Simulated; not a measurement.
## What tensor shear ε_xy = +0.60 % does to CdSe

Start from CdSe in the zinc blende structure (space group F-43m, No. 216; a = 6.133 Å). Axes: x, y, z lie along the cube axes.

Now apply this change: a pure shear with ε_xy = ε_yx = 0.0060; the atoms relax in the strained cell.

Computed with r2SCAN, no spin-orbit coupling, earlier PAW set. Γ-centred 9×9×9 mesh, Fermi–Dirac width 0.05 eV.

- Volume per atom = 28.84 Å³ (base 28.84 Å³)
- Space group = Imm2 (No. 44) (base F-43m (No. 216))
- Shortest interatomic distance = 2.654 Å (base 2.656 Å)
- Energy relative to the base (free energy F) = +0.3 meV/atom
- Pressure (mean of the normal stresses, compression positive) = 0.00 GPa (base 0.01 GPa)
- Band gap = 1.01 eV (base 1.03 eV)
- Gap character = direct at Γ (base direct at Γ)
- Electron mass (principal values) = 0.093 mₑ (at Γ) (base 0.093 mₑ (at Γ))
- Valence-band top at Γ (three highest levels, from the VBM) = 0.00, -0.03, -0.05 eV (base 0.00, 0.00, 0.00 eV)
- Stress (xx, yy, zz, yz, xz, xy; compression positive) = (0.00, 0.00, 0.00, 0.00, 0.00, -0.27) GPa

Effective masses come from finite differences of ±0.01 Å⁻¹. One number stands for values within 4 % of each other. Whether these cells are dynamically stable was not tested. k-point labels follow each cell's own Brillouin zone.
